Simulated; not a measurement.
Start of a relaxation of TaSe2 on WTe2 (WTe2 trigonal-prismatic (1H), a metastable form; TaSe2 trigonal-prismatic (1H); layers strained to one cell):

```yaml
crystal:
  lattice:
    - [3.51016, 0.00000, 0.00000]
    - [-1.75508, 3.03989, 0.00000]
    - [0.00000, 0.00000, 28.08000]
  atoms:
    - { symbol: Te, position: [0.66667, 0.33333, 0.32051] }
    - { symbol: W, position: [0.33333, 0.66667, 0.38497] }
    - { symbol: Te, position: [0.66667, 0.33333, 0.44943] }
    - { symbol: Se, position: [0.00000, 0.00000, 0.55983] }
    - { symbol: Ta, position: [0.33333, 0.66667, 0.61966] }
    - { symbol: Se, position: [0.00000, 0.00000, 0.67949] }
```

All values below come from PBE (plane waves to 420 eV, PAW). No spin–orbit coupling; the runs are not spin-polarised. Its k-point mesh 15×15×1, Fermi–Dirac width 0.05 eV. A dipole correction is on.

Without a dispersion term the force test is met over a range of spacings. Held fixed: the whole cell; free forces relaxed under 0.012 eV/Å.

What does it relax into, and how much energy is released?

The energy falls by 0.070 eV, and the end has space group P3m1, which the start had and the run cannot lower; the largest move of an atom within the cell is 0.490 Å (Te1).

```yaml
crystal:
  lattice:
    - [3.51016, 0.00000, 0.00000]
    - [-1.75508, 3.03989, 0.00000]
    - [0.00000, 0.00000, 28.08000]
  atoms:
    - { symbol: Te, position: [0.66667, 0.33333, 0.30307] }
    - { symbol: W, position: [0.33333, 0.66667, 0.36838] }
    - { symbol: Te, position: [0.66667, 0.33333, 0.43375] }
    - { symbol: Se, position: [0.00000, 0.00000, 0.57701] }
    - { symbol: Ta, position: [0.33333, 0.66667, 0.63622] }
    - { symbol: Se, position: [0.00000, 0.00000, 0.69547] }
```
